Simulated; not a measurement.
Start of a relaxation of (Al,Mg,Zr)N alloy cell Al14MgZrN16 (wurtzite start), prepared with a machine-learned potential:

```
CELL_PARAMETERS angstrom
      1.58529    -8.24523    -5.06811
     -1.58513     8.24484    -5.06743
      7.93374     2.75004     5.06775
ATOMIC_POSITIONS crystal
  Mg 0.58699 0.25267 0.33490
  Al 0.34150 0.37310 0.20497
  Al 0.83296 0.87257 0.21312
  Al 0.33333 0.88095 0.71455
  Al 0.58989 0.49969 0.58679
  Al 0.08584 0.99950 0.58441
  Zr 0.34432 0.63269 0.46110
  Al 0.83144 0.12085 0.45567
  Al 0.07997 0.75600 0.33419
  Al 0.57980 0.99739 0.08428
  Al 0.33136 0.12615 0.95681
  Al 0.57901 0.74593 0.83520
  Al 0.08711 0.25201 0.82648
  Al 0.83653 0.37802 0.71034
  Al 0.08027 0.50438 0.07570
  Mg 0.83495 0.62884 0.95599
  Al 0.17144 0.99669 0.17220
  Zr 0.92286 0.13041 0.04163
  Al 0.41414 0.62272 0.04212
  Al 0.91785 0.62523 0.54469
  Al 0.16927 0.24542 0.42452
  Al 0.67475 0.74954 0.41546
  Al 0.90987 0.37436 0.29318
  Al 0.41395 0.87701 0.28694
  Al 0.66314 0.49725 0.16225
  Al 0.16649 0.74951 0.91480
  Al 0.91377 0.87014 0.78405
  Al 0.16049 0.49729 0.66868
  Al 0.66932 0.00720 0.66534
  Al 0.41769 0.12431 0.54218
  Al 0.65842 0.25278 0.91531
  Al 0.41602 0.37330 0.79289
  N  0.38582 0.04877 0.33730
  N  0.16395 0.19210 0.22513
  N  0.63942 0.68298 0.20632
  N  0.14710 0.68671 0.70819
  N  0.39541 0.31036 0.58624
  N  0.89754 0.81093 0.58126
  N  0.13410 0.42428 0.45937
  N  0.63462 0.92448 0.45546
  N  0.89234 0.56126 0.33541
  N  0.39148 0.80665 0.08189
  N  0.14029 0.93364 0.95742
  N  0.38590 0.55524 0.83234
  N  0.89424 0.05781 0.81508
  N  0.64502 0.18729 0.71102
  N  0.89004 0.32565 0.08598
  N  0.62989 0.42618 0.95571
  N  0.46994 0.31036 0.15220
  N  0.21888 0.42702 0.04058
  N  0.71624 0.92303 0.04324
  N  0.22930 0.93627 0.54634
  N  0.49015 0.55390 0.41104
  N  0.97627 0.05713 0.42024
  N  0.21600 0.68785 0.27967
  N  0.73538 0.17572 0.28789
  N  0.98259 0.82377 0.18075
  N  0.47549 0.05976 0.91989
  N  0.22392 0.18260 0.78741
  N  0.48943 0.83049 0.68686
  N  0.97231 0.30482 0.66263
  N  0.74025 0.44819 0.55836
  N  0.98815 0.55838 0.91140
  N  0.71385 0.69247 0.77663
```

Level of theory: PBE (plane waves to 420 eV, PAW). Spin–orbit coupling is left out. Its k-point mesh 3×3×3, Fermi–Dirac width 0.01 eV.

Held fixed: nothing of the cell; free forces relaxed under 0.03 eV/Å.

Question: What does it relax into, and how much energy is released?

Answer: The energy falls by 0.113 eV, and the end has space group P1.

```
CELL_PARAMETERS angstrom
      1.58298    -8.26080    -5.05258
     -1.58448     8.26185    -5.05476
      7.95157     2.75944     5.05456
ATOMIC_POSITIONS crystal
  Mg 0.58735 0.25372 0.33507
  Al 0.34210 0.37418 0.20525
  Al 0.83340 0.87240 0.21248
  Al 0.33401 0.88116 0.71445
  Al 0.59042 0.49957 0.58740
  Al 0.08566 0.99977 0.58418
  Zr 0.34488 0.63372 0.46056
  Al 0.83238 0.12218 0.45588
  Al 0.08031 0.75596 0.33406
  Al 0.57975 0.99859 0.08453
  Al 0.33240 0.12679 0.95740
  Al 0.58008 0.74591 0.83502
  Al 0.08763 0.25263 0.82733
  Al 0.83629 0.37842 0.71007
  Al 0.08155 0.50521 0.07616
  Mg 0.83567 0.62961 0.95625
  Al 0.17106 0.99644 0.17189
  Zr 0.92328 0.13177 0.04210
  Al 0.41467 0.62358 0.04211
  Al 0.91786 0.62528 0.54386
  Al 0.16958 0.24553 0.42420
  Al 0.67513 0.75082 0.41542
  Al 0.91023 0.37488 0.29321
  Al 0.41617 0.87909 0.28770
  Al 0.66289 0.49664 0.16187
  Al 0.16583 0.74898 0.91441
  Al 0.91332 0.86937 0.78429
  Al 0.16224 0.49850 0.66917
  Al 0.67010 0.00806 0.66533
  Al 0.41753 0.12416 0.54176
  Al 0.65946 0.25333 0.91467
  Al 0.41700 0.37380 0.79291
  N  0.38568 0.04925 0.33677
  N  0.16032 0.19066 0.22256
  N  0.63977 0.68240 0.20651
  N  0.14594 0.68579 0.70781
  N  0.39486 0.30964 0.58618
  N  0.89626 0.80990 0.58138
  N  0.13788 0.42754 0.45941
  N  0.63428 0.92456 0.45583
  N  0.89144 0.55996 0.33488
  N  0.39095 0.80713 0.08235
  N  0.13876 0.93245 0.95752
  N  0.38671 0.55531 0.83264
  N  0.89392 0.05784 0.81857
  N  0.64446 0.18672 0.71082
  N  0.89037 0.32364 0.08580
  N  0.63079 0.42626 0.95629
  N  0.46959 0.30954 0.15377
  N  0.21885 0.42725 0.04163
  N  0.71847 0.92565 0.04244
  N  0.22847 0.93503 0.54611
  N  0.48768 0.55370 0.41139
  N  0.97506 0.05651 0.41907
  N  0.21724 0.68667 0.28130
  N  0.73459 0.17635 0.28804
  N  0.98144 0.82202 0.17961
  N  0.47560 0.05966 0.91997
  N  0.22319 0.18179 0.78757
  N  0.48731 0.82747 0.68409
  N  0.97159 0.30471 0.66244
  N  0.73895 0.44707 0.55761
  N  0.98613 0.55707 0.91158
  N  0.71322 0.69038 0.77704
```
